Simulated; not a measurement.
Subject: the energy of the reaction as written. Reaction: C (graphite) + 2 Zr (hcp) → cell A. A negative value means that the right-hand side lies lower.

Cell A: a sheet of composition Zr2C laid out as a (111) plane of ZrC (rock salt, Fm-3m), 3 atoms, hexagonal cell of 3.30 Å (9.5 Å²), symmetry P-3m1 within 0.02 Å, 2.5 Å thick under 16 Å of vacuum, in-plane vectors held at the crystal's; planes from bottom to top: Zr | C | Zr; all atoms within 0.5 Å of the crystal's sites, in a cell too small to show a reconstruction; a model cell; run without spin at all levels, so a magnetic state, which may lie lower in such a bare sheet, wasn't tried; k-point mesh 10×10×1.
```xyz
3
Lattice="3.3049 0.0000 0.0000 -1.6525 2.8622 0.0000 0.0000 0.0000 18.6985" Properties=species:S:1:pos:R:3 pbc="T T T"
Zr     0.0000     1.9081    10.6010
C      0.0000     0.0000     9.3492
Zr     1.6525     0.9541     8.0975
```

Reference: C (graphite, P6₃/mmc), 4 atoms in the cell, k-point mesh 18×18×6 on the run's own vectors. Conventional cell: a = b = 2.465 Å, c = 6.741 Å, α = β = 90.00°, γ = 120.00°.

Reference: Zr (hcp, P6₃/mmc), 2 atoms in the cell, k-point mesh 24×24×12 on the run's own vectors. Conventional cell: a = 3.1828 Å, b = 3.1828 Å, c = 5.1207 Å, α = 90.00°, β = 90.00°, γ = 120.00°.

Computed with an electronic-structure code (plane waves, PAW), its PAW set soft_1, cutoff 420 eV, 500 eV for r2SCAN. The structures are at rest with PBE+D3(BJ), within the held lattices; other levels are single points on them. Neutral cells; Fermi-Dirac smearing of at most 0.10 eV in the solids, energies taken to zero width. The lattices are those relaxed with PBE+D3(BJ) or held as stated, so at other levels the solids can be strained, which adds to the spread. A dispersion term (D3(BJ), or D4 for r2SCAN) was computed beside these levels and is taken off wherever the name lacks it. Space groups of crystals are read within 0.01 Å. No zero-point or thermal terms. Cell A has symmetry P-3m1 within 0.02 Å and got no random move, so less symmetric positions, which may lie lower, weren't tried.

Problem. Predict the value from PBE+D3(BJ).

Solution. 0.34 eV, for C (graphite) + 2 Zr (hcp) → cell A.

Problem. What do the other levels give, and how wide is the spread?

Solution. 
```tsv
Method	value (eV)	less PBE+D3(BJ)
PBE	-0.15	-0.49
r2SCAN	-0.23	-0.57
r2SCAN+D4	-0.15	-0.49
```

The levels shown span 0.57 eV, from r2SCAN (-0.23) to PBE+D3(BJ) (0.34). They disagree on the sign.

The program is an electronic-structure code.
